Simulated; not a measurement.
The parent structure is a 16-atom supercell of AgI in the zinc blende structure (space group F-43m, No. 216; a = 6.5763 Å) at its relaxed geometry.

Method: Kohn–Sham DFT with the r2SCAN functional, run with PAW and 500 eV plane waves, scalar-relativistic without spin-orbit coupling.

Base values:

```
Item       Result
--------  -------
Pressure  0.0 GPa
```

The change: one H atom is added in an open site, starting 2.85 Å from the nearest host atom, atoms relaxed at fixed cell, starting from a slightly rattled geometry.

Question: What happens to the largest displacement of a host atom from its site in the perfect cell and pressure?

Answer: The largest displacement of a host atom from its site in the perfect cell amounts to 0.03 Å; the pressure stays essentially unchanged (0.0 GPa against 0.1 GPa).

Other magnetic orders, which the real material may have, were not ruled out. In so small a cell the defect repeats every few ångströms: this is an ordered compound, not a dilute defect. The defect cell is spin-polarised and ends with 1.0 μB.
